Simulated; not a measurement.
BaSnO₃ (Pm-3m), r2SCAN, rigid bands: Condition of this run: functional r2SCAN on the same cell. band gap 1.65 eV, N_c = 2.09e18 cm⁻³ and N_v = 4.07e20 cm⁻³ at 300 K, conductivity masses of 0.204 mₑ (electrons) and 1.93 mₑ (holes). Take k_BT = 0.02585 eV.

**Question.** A film of it is 3 nm thick. Estimate the confinement energies in an infinite well.

**Answer.** ħ²π²/(2m t²) = 0.376 eV·nm²/(m/mₑ × t²) gives 205 meV for electrons and 21.6 meV for holes, so the gap would widen to about 1.88 eV. Finite barriers and nonparabolic bands lower this, and with several valleys or bands the heaviest mass along the normal sets the lowest level, not this average.

**Question.** What built-in voltage has an abrupt junction with N_A = 1e17 and N_D = 1e17 cm⁻³, all dopants ionised?

**Answer.** V_bi = E_g/e − (k_BT/e) ln(N_c N_v/(N_A N_D)) = 1.65 − 0.02585 × 11.35 = 1.36 V. It follows the computed gap one for one.

**Question.** What thermal injection velocity √(2k_BT/πm) limits a ballistic channel?

**Answer.** 1.19e7 cm/s for electrons and 3.87e6 cm/s for holes, a ratio of √(m_h/m_e) = 3.08, for dilute carriers.

Rigid, parabolic bands with the computed gap; masses take one relaxation time for all states. Spin-orbit coupling is left out; where it splits the top of the valence band, N_v and the p-type Seebeck coefficient come out somewhat high without it. Geometry: cell and atoms relaxed with PBEsol.
